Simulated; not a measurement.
**Ni on the Ru site in hcp Ru**

The numbers are results of PBE, PAW (plane waves to 420 eV), not measurements. Set-up: 48-site cell; 4×4×4 shifted k-points; start: the Ru site; no Hubbard U; not converged in cell size; the relaxation kept the symmetry of the starting site; flagged in the runs: a host that isn't quite at rest in this cell.

Neighbours after relaxation, in Å: of the Ni atom: Ru 2.65, Ru 2.65, Ru 2.65, Ru 2.65, Ru 2.65, Ru 2.65, Ru 2.71, Ru 2.71 (the shell may go on).

Formation energies E_f are those of the neutral cell. Chemical conditions: host crystal and elements as references (Δμ(Ru) = 0.00 eV, Δμ(Ni) = 0.00 eV; Ni taken from its element, since no compound that bounds it was computed at this level; only phases computed here count, gases as isolated molecules at 0 K). Reference phases: Ni: fcc Ni, ferromagnetic, Ru: hcp Ru.

```json
[
 {"charge": "0", "moment (μB)": "not spin-polarised", "largest move off a lattice site (Å)": "0.02", "E_f, host crystal and elements as references (eV)": "0.35"}
]
```

Flagged in the runs: a host that isn't quite at rest in this cell.

All states together cost about 30 core-minutes (a rough figure).
